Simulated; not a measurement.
A computed series for SiC: pressure series

The reference is SiC in the zinc blende structure (space group F-43m, No. 216; a = 4.3569 Å).

Cell and atoms are relaxed at each pressure.

Level of theory: PBEsol (PAW, scalar-relativistic without spin-orbit coupling).

Notes on the quantities. enthalpy: H = E + PV relative to the base's energy.

```tsv
variant	enthalpy	density	electron mass
base	–	3.22 g/cm³	0.22 mₑ across (at X)
pressure −2 GPa	-0.13 eV/atom	3.19 g/cm³	0.67 mₑ along k, 0.22 mₑ across (at X)
pressure −1 GPa	-0.06 eV/atom	3.21 g/cm³	0.67 mₑ along k, 0.22 mₑ across (at X)
pressure 0.9 GPa	+0.06 eV/atom	3.23 g/cm³	0.67 mₑ along k, 0.22 mₑ across (at X)
pressure 2.1 GPa	+0.13 eV/atom	3.25 g/cm³	0.67 mₑ along k, 0.22 mₑ across (at X)
pressure 4.5 GPa	+0.29 eV/atom	3.28 g/cm³	0.66 mₑ along k, 0.22 mₑ across (at X)
pressure 9 GPa	+0.57 eV/atom	3.34 g/cm³	0.66 mₑ along k, 0.22 mₑ across (at X)
pressure 15 GPa	+0.94 eV/atom	3.42 g/cm³	0.65 mₑ along k, 0.22 mₑ across (at X)
pressure 22.5 GPa	+1.39 eV/atom	3.51 g/cm³	0.21 mₑ across (at X)
pressure 30 GPa	+1.83 eV/atom	3.59 g/cm³	0.64 mₑ along k, 0.21 mₑ across (at X)
```

The levels and masses belong to the bands next to the band gap. Load acts through the strain it causes; cell and atoms are relaxed under it. Effective masses come from finite differences of ±0.01 Å⁻¹. Along k means along the line from Γ to the band edge. Whether these cells are dynamically stable was not tested. No other phases were tried under pressure.
